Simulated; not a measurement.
# CsBr: response to strain

The parent structure is CsBr in the CsCl type structure (space group Pm-3m, No. 221; a = 4.389 Å). Axes: x, y, z lie along the cube axes.

Strains are applied to the cell and any free atomic positions relax; under biaxial strain the out-of-plane vector relaxes too.

Computed with PBE, no SOC.

| biaxial strain, plane normal [001], relaxed out of plane (%) | band gap (eV) |
|---|---|
| 0 | 4.26 |
| 2.07 | ? |
| 3.08 | 3.97 |
| 4.18 | 3.87 |

**Question.** Fit E_g = E₀ + Dε (ε in %) to the rows shown and predict the withheld row.

**Answer.** Least squares on the printed values gives E₀ = 4.26 eV, D = -93.5 meV per % of strain (largest residual 0.00 eV); this predicts 4.07 eV, and the run gives 4.06 eV, in agreement.

Gaps are Kohn–Sham eigenvalue differences; semilocal functionals usually give less than the measured gap. Stability against distortions was not tested.
